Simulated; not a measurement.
One structure in several materials: (110) film, 3 layers, bare. Model cells with vacuum, each cut from its own PBE crystal and relaxed in the symmetry of the start; in-plane lattice held, smallest surface cell. Spin was allowed only where a name says so.

Candidates: Pd (fcc), spin-polarised, net moment 1.2 μB; Ca (fcc); Au (fcc); Al (fcc). Spin-orbit coupling is left out.

Task: Rank these by work function (lowest first), as the program with PBE gives it.

Result: Ca (fcc) (2.8 eV), Al (fcc) (4.2 eV), Pd (fcc), spin-polarised, net moment 1.2 μB (4.6 eV), Au (fcc) (5.1 eV)
